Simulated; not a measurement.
Take Li2S in the anti-fluorite structure (space group Fm-3m, No. 225; a = 5.6549 Å) as the base. Axes: x, y, z lie along the cube axes.

Level of theory: Kohn–Sham DFT with the PBEsol functional, run with PAW and 420 eV plane waves, without spin-orbit coupling.

Now apply this change: the cell is compressed by 2.00 % along z with no lateral relaxation, atoms relaxed at fixed cell.

Question: Predict the stress tensor and what it implies for the stiffness.

Answer: Stress of the strained cell less that of the base (GPa, compression positive):
```
   0.44    0.00    0.00
   0.00    0.44    0.00
   0.00    0.00    1.77
```

Then −Δσ_ii/ε with ε = -0.0200 gives secant stiffness values (nonlinear terms included at this strain): C33 ≈ 88 GPa, C13 ≈ 22 GPa and C23 ≈ 22 GPa.

Whether these cells are dynamically stable was not tested.
